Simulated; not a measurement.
Starting geometry of a relaxation of a model of amorphous germanium selenide (Ge$_{27}$Se$_{27}$), as a machine-learned potential (CHGNet) left it. It is a model cell: composition and starting density were chosen by hand, and all elements were melted together.

```yaml
crystal:
  lattice:
    - [11.44656, 0.00000, 0.00000]
    - [0.00000, 11.44656, 0.00000]
    - [0.00000, 0.00000, 11.44656]
  atoms:
    - { symbol: Ge, position: [0.97392, 0.72851, 0.01217] }
    - { symbol: Ge, position: [0.35787, 0.42331, 0.71088] }
    - { symbol: Ge, position: [0.39877, 0.95880, 0.93763] }
    - { symbol: Ge, position: [0.56670, 0.55997, 0.09876] }
    - { symbol: Ge, position: [0.79390, 0.11284, 0.68108] }
    - { symbol: Ge, position: [0.89240, 0.28128, 0.09156] }
    - { symbol: Ge, position: [0.19940, 0.71797, 0.57219] }
    - { symbol: Ge, position: [0.22775, 0.84979, 0.21340] }
    - { symbol: Ge, position: [0.37414, 0.78071, 0.06944] }
    - { symbol: Ge, position: [0.36091, 0.12411, 0.07064] }
    - { symbol: Ge, position: [0.58820, 0.11791, 0.75411] }
    - { symbol: Ge, position: [0.88401, 0.06860, 0.05710] }
    - { symbol: Ge, position: [0.76820, 0.60554, 0.76948] }
    - { symbol: Ge, position: [0.04232, 0.22047, 0.47126] }
    - { symbol: Ge, position: [0.28078, 0.65474, 0.92052] }
    - { symbol: Ge, position: [0.76079, 0.08881, 0.39972] }
    - { symbol: Ge, position: [0.13923, 0.22344, 0.82907] }
    - { symbol: Ge, position: [0.35731, 0.85338, 0.74681] }
    - { symbol: Ge, position: [0.76171, 0.88098, 0.09247] }
    - { symbol: Ge, position: [0.76203, 0.55957, 0.43493] }
    - { symbol: Ge, position: [0.59146, 0.44923, 0.50775] }
    - { symbol: Ge, position: [0.30776, 0.35755, 0.41384] }
    - { symbol: Ge, position: [0.60754, 0.82561, 0.56352] }
    - { symbol: Ge, position: [0.63540, 0.73957, 0.36788] }
    - { symbol: Ge, position: [0.57561, 0.36644, 0.20145] }
    - { symbol: Ge, position: [0.97761, 0.57254, 0.47488] }
    - { symbol: Ge, position: [0.02606, 0.41623, 0.87639] }
    - { symbol: Se, position: [0.10529, 0.56295, 0.03806] }
    - { symbol: Se, position: [0.18661, 0.24290, 0.04192] }
    - { symbol: Se, position: [0.26876, 0.24553, 0.60555] }
    - { symbol: Se, position: [0.16175, 0.89484, 0.68998] }
    - { symbol: Se, position: [0.55644, 0.21052, 0.05976] }
    - { symbol: Se, position: [0.79299, 0.37790, 0.25257] }
    - { symbol: Se, position: [0.61337, 0.95950, 0.89839] }
    - { symbol: Se, position: [0.07939, 0.90754, 0.05285] }
    - { symbol: Se, position: [0.52674, 0.27334, 0.38884] }
    - { symbol: Se, position: [0.57612, 0.37020, 0.70214] }
    - { symbol: Se, position: [0.07764, 0.41421, 0.35940] }
    - { symbol: Se, position: [0.57316, 0.70501, 0.73606] }
    - { symbol: Se, position: [0.07309, 0.75100, 0.39694] }
    - { symbol: Se, position: [0.41048, 0.48930, 0.95684] }
    - { symbol: Se, position: [0.32032, 0.04140, 0.25908] }
    - { symbol: Se, position: [0.95524, 0.08284, 0.83694] }
    - { symbol: Se, position: [0.81764, 0.40418, 0.92549] }
    - { symbol: Se, position: [0.95328, 0.09338, 0.30410] }
    - { symbol: Se, position: [0.86145, 0.28063, 0.57583] }
    - { symbol: Se, position: [0.47424, 0.98571, 0.59757] }
    - { symbol: Se, position: [0.38871, 0.54047, 0.51935] }
    - { symbol: Se, position: [0.06970, 0.55926, 0.66420] }
    - { symbol: Se, position: [0.45021, 0.65771, 0.25559] }
    - { symbol: Se, position: [0.81011, 0.93290, 0.56294] }
    - { symbol: Se, position: [0.83542, 0.68886, 0.16387] }
    - { symbol: Se, position: [0.63664, 0.93899, 0.26312] }
    - { symbol: Se, position: [0.88785, 0.77209, 0.82664] }
```

Computed with PBE, scalar-relativistic without spin-orbit coupling, PAW (unnamed code default set, large-core Se) (plane waves to 420 eV). Sampling: one k-point at (1/4, 1/4, 1/4); Fermi-Dirac width 0.05 eV; no spin polarisation. The cell may change its shape at fixed volume.

Neighbours within Ge-Ge 2.85 Å, Ge-Se 2.90 Å, Se-Se 2.76 Å count as bonded.

### Question
What does the relaxation do?

### Answer
The energy falls by 109 meV/atom in 48 steps, and the largest force component goes from 1.18 to 0.020 eV/Å. The calculation finished and met its thresholds. Stress components of up to 0.5 GPa stay. Mean coordination at one set of cut-offs (metal atoms count anions alone where O, N, F or Cl are present): Ge 3.41 to 3.52, Se 2.37 to 2.56.

### Question
How do the atoms move (Å, apart from the cell's own change and a common shift)?

### Answer

| atom | dx | dy | dz |
|---|---|---|---|
| Ge6 | 0.78 | 0.25 | 1.15 |
| Se44 | -0.29 | 0.90 | -0.76 |
| Ge12 | 1.18 | -0.01 | 0.07 |
| Se40 | -1.14 | -0.13 | 0.20 |
| Ge26 | -0.80 | 0.15 | 0.78 |
| Se52 | -0.72 | 0.38 | -0.69 |
| Ge7 | -0.15 | 0.36 | -0.88 |
| Ge24 | 0.73 | 0.23 | -0.43 |
| Se31 | 0.29 | 0.19 | -0.79 |
| Ge13 | 0.47 | 0.44 | -0.52 |
| Se37 | -0.58 | -0.29 | 0.29 |
| Se43 | 0.69 | 0.01 | 0.01 |
| Se39 | 0.40 | -0.24 | -0.50 |
| Ge17 | 0.03 | 0.63 | 0.26 |
| Ge8 | 0.11 | -0.01 | 0.67 |
| Se48 | -0.11 | -0.45 | -0.49 |
| Ge22 | -0.05 | -0.46 | -0.46 |
| Ge19 | 0.12 | 0.59 | -0.24 |
| Se50 | 0.54 | 0.07 | -0.34 |
| Se30 | -0.44 | -0.31 | -0.33 |
| Se54 | 0.53 | 0.29 | -0.17 |
| Ge20 | -0.37 | -0.39 | -0.30 |
| Se41 | -0.60 | 0.02 | -0.02 |
| Ge5 | 0.32 | -0.23 | 0.44 |
| Se34 | -0.03 | -0.56 | 0.15 |
| Se45 | 0.27 | 0.36 | 0.36 |
| Ge14 | -0.09 | 0.51 | 0.24 |
| Ge21 | -0.31 | -0.43 | 0.20 |
| Ge9 | -0.33 | -0.15 | 0.41 |
| Ge4 | -0.19 | -0.41 | -0.31 |
| Ge2 | -0.45 | -0.16 | -0.24 |
| Ge11 | 0.16 | -0.18 | 0.47 |
| Ge27 | -0.29 | 0.34 | -0.24 |
| Se36 | -0.13 | -0.42 | 0.24 |
| Ge3 | -0.03 | -0.45 | 0.14 |
| Se47 | 0.39 | 0.13 | 0.22 |
| Se35 | 0.20 | -0.22 | 0.35 |
| Se46 | 0.09 | -0.04 | 0.44 |
| Se29 | 0.12 | -0.31 | 0.29 |
| Ge25 | -0.29 | -0.27 | 0.14 |
| Se53 | 0.27 | 0.28 | -0.15 |
| Ge23 | 0.26 | 0.24 | -0.21 |
| Ge10 | 0.09 | -0.39 | 0.10 |
| Se49 | 0.22 | -0.34 | 0.04 |
| Se28 | -0.35 | 0.05 | 0.00 |
| Se42 | 0.08 | -0.04 | 0.33 |
| Se51 | 0.29 | 0.18 | 0.06 |
| Se33 | -0.29 | 0.11 | 0.05 |
| Ge15 | -0.30 | 0.08 | 0.01 |
| Ge18 | 0.00 | -0.13 | -0.19 |
| Ge16 | 0.00 | 0.16 | 0.08 |
| Se38 | -0.13 | 0.12 | 0.00 |
| Ge1 | -0.13 | 0.04 | 0.03 |
| Se32 | -0.01 | -0.11 | 0.05 |
